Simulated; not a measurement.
# CsCl-type SrO (model structure): properties by level of theory

```tsv
level (code)	lattice constant a (Å)	enthalpy of formation (eV/atom)
LDA	(withheld)	(withheld)
PBE	3.134	-2.305
rVV10	3.134	(withheld)
r²SCAN	3.103	(withheld)
HSE06	(withheld)	-2.352
```

Problem. What belongs in the gaps?

Solution. 
- LDA, lattice constant a (Å): 3.040
- LDA, enthalpy of formation (eV/atom): -2.732
- rVV10, enthalpy of formation (eV/atom): -2.583
- r²SCAN, enthalpy of formation (eV/atom): -2.598
- HSE06, lattice constant a (Å): 3.100

Caveats: hybrids on metals are sensitive to the k mesh and can open a false gap (HSE06). The program's density-functional and Hartree–Fock values are scalar-relativistic unless marked +SOC, with PAW data made under PBE.

A model structure was made by putting elements into a prototype or built by hand; it is no filed structure, need not be a known phase, and can be a saddle point held by its symmetry.
